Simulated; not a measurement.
A 48-atom cell of Ti on the Si site in TiSi2 (Fddd), charge 0, off equilibrium (a step of a relaxation). All values below come from PBE, PAW (plane waves to 420 eV). 4×5×4 shifted k-points, no spin polarisation. The relaxation began from host sites. No random moves were made, so the site's symmetry is held.

```
48
Lattice="9.612 0.000 0.000 0.000 8.268 0.000 0.000 0.000 8.562" Properties=species:S:1:pos:R:3 pbc="T T T"
Ti     0.000    -0.044     4.281
Ti     0.000     4.289     0.000
Ti     1.235     2.062     6.338
Ti     1.205     6.178     2.148
Ti     2.465    -0.021     0.024
Ti     2.395     4.124     4.256
Ti     3.609     2.087     2.135
Ti     3.605     6.210     6.421
Ti     0.000     1.414     0.000
Si     0.000     2.775     4.281
Si     0.000     5.467     4.281
Si     0.000     6.945     0.000
Si     1.212     0.690     2.175
Si     1.170     3.385     2.108
Si     1.224     4.870     6.403
Si     1.199     7.585     6.440
Si     2.421     1.327     4.259
Si     2.367     2.762    -0.028
Si     2.417     5.478    -0.004
Si     2.402     6.915     4.291
Si     3.624     0.723     6.417
Si     3.600     3.420     6.413
Si     3.612     4.854     2.136
Si     3.609     7.546     2.162
Ti     4.806    -0.006     4.281
Ti     4.806     4.109     0.000
Ti     6.003     2.087     6.428
Ti     6.008     6.210     2.141
Ti     7.147    -0.021    -0.024
Ti     7.217     4.124     4.306
Ti     8.377     2.062     2.225
Ti     8.408     6.178     6.415
Si     4.806     1.364     0.000
Si     4.806     2.784     4.281
Si     4.806     5.485     4.281
Si     4.806     6.924     0.000
Si     5.988     0.723     2.145
Si     6.013     3.420     2.149
Si     6.000     4.854     6.426
Si     6.003     7.546     6.400
Si     7.191     1.327     4.303
Si     7.245     2.762     0.028
Si     7.195     5.478     0.004
Si     7.210     6.915     4.271
Si     8.400     0.690     6.387
Si     8.443     3.385     6.455
Si     8.388     4.870     2.159
Si     8.414     7.585     2.123
```

**Question.** Which atoms (counted from 1) feel the largest forces, and how much energy is released from this step to the end of the relaxation?

**Answer.** 
```json
[
 {"atom": "Ti2", "Fx": "0.00", "Fy": "-0.47", "Fz": "0.00", "size (eV/Å)": "0.47"},
 {"atom": "Ti5", "Fx": "-0.37", "Fy": "0.10", "Fz": "-0.18", "size (eV/Å)": "0.42"},
 {"atom": "Ti29", "Fx": "0.37", "Fy": "0.10", "Fz": "0.18", "size (eV/Å)": "0.42"},
 {"atom": "Si12", "Fx": "0.00", "Fy": "0.25", "Fz": "0.00", "size (eV/Å)": "0.25"}
]
```
From this step to the end, relaxation lowers the energy by 0.050 eV.
